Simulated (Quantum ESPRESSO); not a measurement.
Quantum ESPRESSO run on La₃Ag₄Sn₄ (Immm, 11 atoms in the cell): self-consistent single point

Computed with PBEsol, GBRV 1.5 ultrasoft (PBESOL) pseudopotentials (plane waves; Quantum ESPRESSO).

Input as run:

```fortran
&CONTROL
 calculation = 'scf',
 prefix = 'la3(agsn)4',
 outdir = './out',
 pseudo_dir = './',
 tprnfor = .true.,
 tstress = .true.,
/
&SYSTEM
 ibrav = 11,
 celldm(1) = 9.1547517546,
 celldm(2) = 1.570466299211,
 celldm(3) = 3.312334889604,
 nat = 11,
 ntyp = 3,
 ecutwfc = 40,
 ecutrho = 320,
 occupations = 'smearing',
 smearing = 'methfessel-paxton',
 degauss = 0.0073499,
/
&ELECTRONS
 conv_thr = 1.0d-10,
 mixing_beta = 0.3,
/
ATOMIC_SPECIES
La   138.9055  la_pbesol_v1.uspp.F.UPF
Ag   107.8682  ag_pbesol_v1.4.uspp.F.UPF
Sn   118.7100  sn_pbesol_v1.4.uspp.F.UPF
ATOMIC_POSITIONS {crystal}
La   -0.1308700000    0.5000000000    0.3691300000
La    0.1308700000   -0.5000000000    0.6308700000
La    0.0000000000    0.0000000000    0.0000000000
Ag    0.3309900000   -0.3083800000    0.6393700000
Ag   -0.3309900000    0.3083800000    0.3606300000
Ag   -0.6690100000    0.3083800000    0.0226100000
Ag    0.6690100000   -0.3083800000    0.9773900000
Sn    0.2162000000    0.0000000000    0.2162000000
Sn    0.7838000000    0.0000000000    0.7838000000
Sn    0.5000000000   -0.1920400000    0.6920400000
Sn   -0.5000000000    0.1920400000    0.3079600000
K_POINTS {automatic}
5 5 5  0 0 0
```

Output (repeated stretches shortened):

```
     G-vector sticks info
     --------------------
     sticks:   dense  smooth     PW     G-vecs:    dense   smooth      PW
     Sum        3909    1953    571               192969    68135   10917

     bravais-lattice index     =           11
     lattice parameter (alat)  =       9.1548  a.u.
     unit-cell volume          =    1995.5958 (a.u.)^3
     number of atoms/cell      =           11
     number of atomic types    =            3
     number of electrons       =       165.00
     number of Kohn-Sham states=          100
     kinetic-energy cutoff     =      40.0000  Ry
     charge density cutoff     =     320.0000  Ry
     scf convergence threshold =      1.0E-10
     mixing beta               =       0.3000
     number of iterations used =            8  plain     mixing
     Exchange-correlation= SLA  PW   PSX  PSC
                           (   1   4  10   8   0   0   0)

     crystal axes: (cart. coord. in units of alat)
               a(1) = (   0.500000   0.785233   1.656167 )
               a(2) = (  -0.500000   0.785233   1.656167 )
               a(3) = (  -0.500000  -0.785233   1.656167 )

     reciprocal axes: (cart. coord. in units 2 pi/alat)
               b(1) = (  1.000000  0.000000  0.301902 )
               b(2) = ( -1.000000  0.636754  0.000000 )
               b(3) = (  0.000000 -0.636754  0.301902 )

     ./la_pbesol_v1.uspp.F.UPF
     Pseudo is Ultrasoft + core correction, Zval = 11.0
     Using radial grid of  995 points,  8 beta functions with:
     Q(r) pseudized with  8 coefficients,  rinner =    1.700   1.700   1.700
                                                       1.700   1.700   1.700
                                                       1.700

     ./ag_pbesol_v1.4.uspp.F.UPF
     Pseudo is Ultrasoft + core correction, Zval = 19.0
     Using radial grid of  887 points,  6 beta functions with:
     Q(r) pseudized with  6 coefficients,  rinner =    1.300   1.300   1.300
                                                       1.300   1.300

     ./sn_pbesol_v1.4.uspp.F.UPF
     Pseudo is Ultrasoft + core correction, Zval = 14.0
     Using radial grid of  891 points,  6 beta functions with:
     Q(r) pseudized with  8 coefficients,  rinner =    1.350   1.350   1.350
                                                       1.350   1.350

     atomic species   valence    mass     pseudopotential
     La               11.00   138.90550     La( 1.00)
     Ag               19.00   107.86820     Ag( 1.00)
     Sn               14.00   118.71000     Sn( 1.00)

      8 Sym. Ops., with inversion, found

   Cartesian axes

     site n.     atom                  positions (alat units)
         1        La     tau(   1) = (  -0.5000000   0.0000000   1.2226822  )
         2        La     tau(   2) = (   0.0000000  -0.7852331   0.4334853  )
         3        La     tau(   3) = (   0.0000000   0.0000000   0.0000000  )
         4        Ag     tau(   4) = (   0.0000000  -0.4843004   1.0963497  )
         5        Ag     tau(   5) = (  -0.5000000  -0.3009328   0.5598177  )
         6        Ag     tau(   6) = (  -0.5000000  -0.3009328  -0.5598177  )
         7        Ag     tau(   7) = (   0.0000000  -0.4843004   2.2159852  )
         8        Sn     tau(   8) = (   0.0000000   0.0000000   0.7161268  )
         9        Sn     tau(   9) = (   0.0000000   0.0000000   2.5962081  )
        10        Sn     tau(  10) = (   0.0000000  -0.3015923   1.6561674  )
        11        Sn     tau(  11) = (  -0.5000000  -0.4836408   0.0000000  )

     number of k points=    27  Methfessel-Paxton smearing, width (Ry)=  0.0073
                       cart. coord. in units 2pi/alat
        k(    1) = (   0.0000000   0.0000000   0.0000000), wk =   0.0160000
        k(    2) = (   0.0000000  -0.1273507   0.0603804), wk =   0.0640000
        k(    3) = (   0.0000000  -0.2547014   0.1207607), wk =   0.0640000
   [... 24 lines left out ...]

     Dense  grid:   192969 G-vectors     FFT dimensions: ( 100, 100, 100)

     Smooth grid:    68135 G-vectors     FFT dimensions: (  72,  72,  72)

     Initial potential from superposition of free atoms

     starting charge     158.9115, renormalised to     165.0000

     negative rho (up, down):  2.405E-01 0.000E+00

     Self-consistent Calculation

     iteration #  1     ecut=    40.00 Ry     beta= 0.30
     Davidson diagonalization with overlap
     ethr =  1.00E-02,  avg # of iterations =  2.0

     total energy              =   -2038.19057901 Ry
     estimated scf accuracy    <     192.23166602 Ry

     iteration #  2     ecut=    40.00 Ry     beta= 0.30
     Davidson diagonalization with overlap
     ethr =  1.00E-02,  avg # of iterations =  6.8

     total energy              =   -2119.29153773 Ry
     estimated scf accuracy    <     164.02854346 Ry

     iteration #  3     ecut=    40.00 Ry     beta= 0.30
     Davidson diagonalization with overlap
     ethr =  1.00E-02,  avg # of iterations =  4.7

     total energy              =   -2127.98797493 Ry
     estimated scf accuracy    <      20.75541553 Ry

   [... 16 blocks of this kind left out ...]

     iteration # 20     ecut=    40.00 Ry     beta= 0.30
     Davidson diagonalization with overlap
     ethr =  1.34E-12,  avg # of iterations =  6.7

     negative rho (up, down):  1.761E-01 0.000E+00

     total energy              =   -2124.86447223 Ry
     estimated scf accuracy    <          6.0E-10 Ry

     iteration # 21     ecut=    40.00 Ry     beta= 0.30
     Davidson diagonalization with overlap
     ethr =  3.66E-13,  avg # of iterations =  5.4

     negative rho (up, down):  1.761E-01 0.000E+00

     End of self-consistent calculation

          k = 0.0000 0.0000 0.0000 (  8533 PWs)   bands (ev):

   -80.1902 -80.1901 -80.1877 -80.1876 -43.7128 -43.7127 -43.6930 -43.6924
   -43.6915 -43.6898 -43.6884 -43.6866 -43.6591 -43.6570 -43.6376 -43.6361
   -21.3066 -21.2175 -21.2096  -9.0704  -9.0098  -9.0063  -9.0052  -9.0038
   [... 10 lines left out ...]

          k = 0.0000-0.1274 0.0604 (  8539 PWs)   bands (ev):

   -80.1902 -80.1901 -80.1876 -80.1876 -43.7129 -43.7128 -43.6930 -43.6925
   -43.6915 -43.6901 -43.6879 -43.6865 -43.6590 -43.6572 -43.6375 -43.6363
   -21.3063 -21.2177 -21.2097  -9.0696  -9.0093  -9.0062  -9.0053  -9.0044
   [... 10 lines left out ...]

   [... 25 blocks of this kind left out ...]

     the Fermi energy is    11.7889 ev

!    total energy              =   -2124.86447223 Ry
     estimated scf accuracy    <          2.0E-11 Ry
     smearing contrib. (-TS)   =      -0.00007513 Ry
     internal energy E=F+TS    =   -2124.86439709 Ry

     The total energy is F=E-TS. E is the sum of the following terms:
     one-electron contribution =   -1094.74932064 Ry
     hartree contribution      =     628.62621631 Ry
     xc contribution           =    -431.30704373 Ry
     ewald contribution        =   -1227.43424903 Ry

     convergence has been achieved in  21 iterations

     negative rho (up, down):  1.761E-01 0.000E+00

     Forces acting on atoms (cartesian axes, Ry/au):

     atom    1 type  1   force =     0.00000000    0.00000000   -0.00306345
     atom    2 type  1   force =     0.00000000   -0.00000000    0.00306345
     atom    3 type  1   force =     0.00000000    0.00000000    0.00000000
     atom    4 type  2   force =     0.00000000   -0.00180737    0.00070470
     atom    5 type  2   force =    -0.00000000    0.00180737   -0.00070470
     atom    6 type  2   force =    -0.00000000    0.00180737    0.00070470
     atom    7 type  2   force =     0.00000000   -0.00180737   -0.00070470
     atom    8 type  3   force =     0.00000000    0.00000000    0.00290106
     atom    9 type  3   force =    -0.00000000    0.00000000   -0.00290106
     atom   10 type  3   force =     0.00000000   -0.00060066    0.00000000
     atom   11 type  3   force =     0.00000000    0.00060066    0.00000000

     Total force =     0.007168     Total SCF correction =     0.000021

     negative rho (up, down):  1.761E-01 0.000E+00
          total   stress  (Ry/bohr**3)                   (kbar)     P=      -65.22
  -0.00044483   0.00000000   0.00000000          -65.44        0.00        0.00
   0.00000000  -0.00043895  -0.00000000            0.00      -64.57       -0.00
   0.00000000  -0.00000000  -0.00044619            0.00       -0.00      -65.64

   JOB DONE.
```

The run converged in 21 iterations.

The starting cell comes from a database of computed structures (which also holds hypothetical and non-ambient phases and stackings), without a prior relaxation at this level. Its lattice was rescaled by a random factor within 2.5 % of one. With a pressure of about -7 GPa the cell is away from its equilibrium volume at this level.

Cost on one core of a shared machine: roughly 20 min.
